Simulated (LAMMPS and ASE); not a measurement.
Interatomic potentials scored against PBE on 5 thermal frames of Pt (fcc), 32 atoms, from DFT MD at 660 K and 0 GPa (started from the crystal; by its diffusion the run was solid).

Reference: DFT, PBE, plane waves, the unnamed code's default PAW set, run with the unnamed code on a 2x2x2 k-mesh shifted by half a step, whose own sampling error enters the misses (most for metals); rms force 0.76 eV/Å, static pressure -0.1 GPa, which carries the basis error of a finite cutoff. Potentials ran in LAMMPS and ASE. The MPtrj networks were trained on PBE and PBE+U, and their training set holds relaxations of crystals, many of these compositions among them. Potentials trained on another functional, or fitted to measurement, also carry the gap between that and the reference.

- SevenNet-l3i5: SevenNet-l3i5, trained on MPtrj
- EMT: effective-medium theory as shipped with ASE
- MEAM library.meam-Pt: classical MD, LAMMPS pair style meam, file library.meam (library.meam-Pt)
- CHGNet r2SCAN: CHGNet transfer-learned on r2SCAN data
- EAM-type universal-3 set of Foiles, Baskes and Daw: classical MD, LAMMPS pair style eam, the elements' _u3.eam files (universal-3 set of Foiles, Baskes and Daw)
- SevenNet-0: SevenNet-0, trained on MPtrj
- fitted Lennard-Jones: Lennard-Jones 12-6 pair potential, with sigma and epsilon fitted to these very forces
- CHGNet 0.3.0: CHGNet 0.3.0, trained on MPtrj (PBE and PBE+U)

### Question
Which of these can stand in for the reference forces here, and which do worse than predicting no force at all?

### Answer
Best of all: fitted Lennard-Jones, 19 % of the rms force. Best of those that run as cheap classical or fitted potentials: fitted Lennard-Jones, 19 %. Within 20 %: fitted Lennard-Jones. Worse than zero force: MEAM library.meam-Pt. All, as per cent of the rms force: fitted Lennard-Jones 19, SevenNet-l3i5 23, CHGNet 0.3.0 32, SevenNet-0 40, EMT 41, EAM-type universal-3 set of Foiles, Baskes and Daw 48, CHGNet r2SCAN 68, MEAM library.meam-Pt 111.

Caution: the potential MEAM library.meam-Pt is a first-neighbour MEAM set with a 4 Å cutoff, used here without a parameter file and away from the static properties it was fitted to.
